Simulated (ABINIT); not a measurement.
## Input and output of a self-consistent single point for ZrTi2 (P6/mmm, 3 atoms in the cell) (ABINIT)

Computed with LDA (PW92), norm-conserving pseudopotentials (PseudoDojo nc-sr-04 LDA standard) (plane waves; ABINIT).

Input:

```
# ZrTi2, PseudoDojo nc-sr-04 LDA standard
pp_dirpath "./"
pseudos "Zr.upf, Ti.upf"
acell 8.9278409155 8.9278409155 5.6756979290
rprim
         1.0000000000    0.0000000022    0.0000000000
        -0.5000000019    0.8660254027    0.0000000000
         0.0000000000    0.0000000000    1.0000000000
natom 3
ntypat 2
znucl 40 22
typat 1 2 2
xcart
         0.0000000000    0.0000000000    0.0000000000
         2.3622049745    1.3638196849    1.5017250000
        -0.0000000060    2.7276393593    1.5017250000
      Angstrom
ecut 42
ixc 7
occopt 3
tsmear 0.00367493
nband 24
kptopt 1
ngkpt 8 8 11
nshiftk 1
shiftk 0 0 0
nstep 50
toldfe 1.0e-09
prtwf 0
prtden 0
enunit 2
```

Log, with long lists cut:

```
 Symmetries : space group P6/m m m (#191); Bravais hP (primitive hexag.)

 -outvars: echo values of preprocessed input variables --------
            acell      8.9278409155E+00  8.9278409155E+00  5.6756979290E+00 Bohr
             ecut      4.20000000E+01 Hartree
           enunit           2
              ixc           7
         kptrlatt        8    0    0      0    8    0      0    0   11
          kptrlen      6.24326772E+01
            natom           3
            nband          24
            ngfft          54      54      36
             nkpt          60
            nstep          50
             nsym          24
           ntypat           2
           occopt           3
            rprim      1.0000000000E+00  2.2000000000E-09  0.0000000000E+00
                      -5.0000000190E-01  8.6602540270E-01  0.0000000000E+00
                       0.0000000000E+00  0.0000000000E+00  1.0000000000E+00
          spgroup         191
           toldfe      1.00000000E-09 Hartree
           tsmear      3.67493000E-03 Hartree
            typat      1  2  2
             xred      0.0000000000E+00  0.0000000000E+00  0.0000000000E+00
                       6.6666666667E-01  3.3333333333E-01  5.0000000000E-01
                       3.3333333333E-01  6.6666666667E-01  5.0000000000E-01
            znucl       40.00000   22.00000

== DATASET  1 ==================================================================

 Exchange-correlation functional for the present dataset will be:
  LDA: Perdew-Wang 92 LSD fit to Ceperley-Alder data - ixc=7
 Citation for XC functional:
  J.P.Perdew and Y.Wang, PRB 45, 13244 (1992)

 Real(R)+Recip(G) space primitive vectors, cartesian coordinates (Bohr,Bohr^-1):
 R(1)=  8.9278409  0.0000000  0.0000000  G(1)=  0.1120092  0.0646685  0.0000000
 R(2)= -4.4639205  7.7317370  0.0000000  G(2)= -0.0000000  0.1293370  0.0000000
 R(3)=  0.0000000  0.0000000  5.6756979  G(3)=  0.0000000  0.0000000  0.1761898
 Unit cell volume ucvol=  3.9178048E+02 bohr^3
 Angles (23,13,12)=  9.00000000E+01  9.00000000E+01  1.20000000E+02 degrees

 getcut: wavevector=  0.0000  0.0000  0.0000  ngfft=  54  54  36
         ecut(hartree)=     42.000   => boxcut(ratio)=   2.07375

12 -1012 2 -1 1584                            pspcod,pspxc,lmax,lloc,mmax
     nproj     2     2     2

12 -1012 2 -1 1568                            pspcod,pspxc,lmax,lloc,mmax
     nproj     2     2     2

   1.74824694E+03                                ecore*ucvol(ha*bohr**3)

_setup2: Arith. and geom. avg. npw (full set) are    5093.783    5093.769

--- !BeginCycle
solver: {iscf: 7, nstep: 50, nline: 4, wfoptalg: 0, }
tolerances: {toldfe: 1.00E-09, }
...

     iter   Etot(hartree)      deltaE(h)  residm     vres2
 ETOT  1  -169.11097020561    -1.691E+02 1.505E-01 7.767E+02
 ETOT  2  -168.21750283255     8.935E-01 7.158E-02 9.560E+03
 ETOT  3  -169.29937295745    -1.082E+00 1.178E-02 5.753E+02
 ETOT  4  -169.34703460373    -4.766E-02 1.258E-02 2.290E+02
 ETOT  5  -169.37009288770    -2.306E-02 3.517E-03 6.233E+00
 ETOT  6  -169.37084268816    -7.498E-04 5.450E-03 8.115E-01
   [... 7 lines left out ...]
 ETOT 14  -169.37096548750    -1.221E-08 9.104E-04 2.701E-07
 ETOT 15  -169.37096549175    -4.255E-09 4.458E-04 2.267E-07
 ETOT 16  -169.37096549343    -1.676E-09 6.776E-04 1.254E-08
 ETOT 17  -169.37096549408    -6.510E-10 4.170E-04 1.332E-09
 ETOT 18  -169.37096549434    -2.567E-10 5.772E-04 3.117E-09

 At SCF step   18, etot is converged :
  for the second time, diff in etot=  2.567E-10 < toldfe=  1.000E-09

 Cartesian components of stress tensor (hartree/bohr^3)
  sigma(1 1)=  2.62989067E-04  sigma(3 2)=  0.00000000E+00
  sigma(2 2)=  2.62989067E-04  sigma(3 1)=  0.00000000E+00
  sigma(3 3)=  2.24963834E-04  sigma(2 1)= -7.07220085E-14

 ----iterations are completed or convergence reached----

 reduced coordinates (array xred) for    3 atoms
       0.000000000000      0.000000000000      0.000000000000
       0.666666666667      0.333333333333      0.500000000000
       0.333333333333      0.666666666667      0.500000000000
 cartesian forces (eV/Angstrom) at end:
    1      0.00000000000000     0.00000000000000    -0.00000000000000
    2      0.00000000000000    -0.00000000000000    -0.00000000000000
    3     -0.00000000000000     0.00000000000000    -0.00000000000000
 frms,max,avg= 3.8532278E-28 7.4617435E-28   0.000E+00  0.000E+00  0.000E+00 e/A
 length scales=  8.927840915500  8.927840915500  5.675697929000 bohr
              =  4.724409934400  4.724409934400  3.003449986868 angstroms
 Fermi (or HOMO) energy (hartree) =   0.36507   Average Vxc (hartree)=  -0.43191
 Eigenvalues (hartree) for nkpt=  60  k points:
 kpt#   1, nband= 24, wtk=  0.00142, kpt=  0.0000  0.0000  0.0000 (reduced coord)
  -1.69858   -1.69370   -1.41504   -0.84322   -0.84322   -0.83298   -0.82939   -0.82793
  -0.82793   -0.61116   -0.61116   -0.59088    0.15012    0.28433    0.33091    0.33091
   0.35494    0.35494    0.36369    0.39695    0.41507    0.41583    0.41931    0.42033
      occupation numbers for kpt#   1
   2.00000    2.00000    2.00000    2.00000    2.00000    2.00000    2.00000    2.00000
   2.00000    2.00000    2.00000    2.00000    2.00000    2.00000    1.99982    1.99982
   1.88034    1.88034    1.18531    0.00034    0.00000    0.00000    0.00000    0.00000
 prteigrs : prtvol=0 or 1, do not print more k-points.

 Fermi (or HOMO) energy (eV) =   9.93399   Average Vxc (eV)= -11.75287
 Eigenvalues (   eV  ) for nkpt=  60  k points:
 kpt#   1, nband= 24, wtk=  0.00142, kpt=  0.0000  0.0000  0.0000 (reduced coord)
 -46.22069  -46.08782  -38.50515  -22.94518  -22.94518  -22.66658  -22.56872  -22.52903
 -22.52903  -16.63057  -16.63057  -16.07861    4.08503    7.73710    9.00443    9.00443
   9.65854    9.65854    9.89650   10.80144   11.29449   11.31518   11.41010   11.43775
 prteigrs : prtvol=0 or 1, do not print more k-points.

--- !EnergyTerms
comment             : Components of total free energy in Hartree
kinetic             :  6.14926545804222E+01
hartree             :  3.19374857371546E+01
xc                  : -2.72233511872089E+01
Ewald energy        : -1.22685116909725E+02
psp_core            :  4.46231255177573E+00
local_psp           : -1.23159494327147E+02
non_local_psp       :  5.80880896460570E+00
internal            : -1.69366700590123E+02
'-kT*entropy'       : -4.26490421420816E-03
total_energy        : -1.69370965494338E+02
total_energy_eV     : -4.60881835680523E+03
band_energy         : -1.96327945395167E+01
...

-Cartesian components of stress tensor (GPa)         [Pressure= -7.3645E+00 GPa]
- sigma(1 1)=  7.73740419E+00  sigma(3 2)=  0.00000000E+00
- sigma(2 2)=  7.73740418E+00  sigma(3 1)=  0.00000000E+00
- sigma(3 3)=  6.61866340E+00  sigma(2 1)= -2.08071298E-09

 Calculation completed.
```

The run converged in 18 iterations.

The starting cell comes from a database of computed structures (which also holds hypothetical and non-ambient phases and stackings), without a prior relaxation at this level. Spin polarisation is off. With a pressure of about -7 GPa the cell is away from its equilibrium volume at this level.

Cost on one core of a shared machine: roughly 7 min.
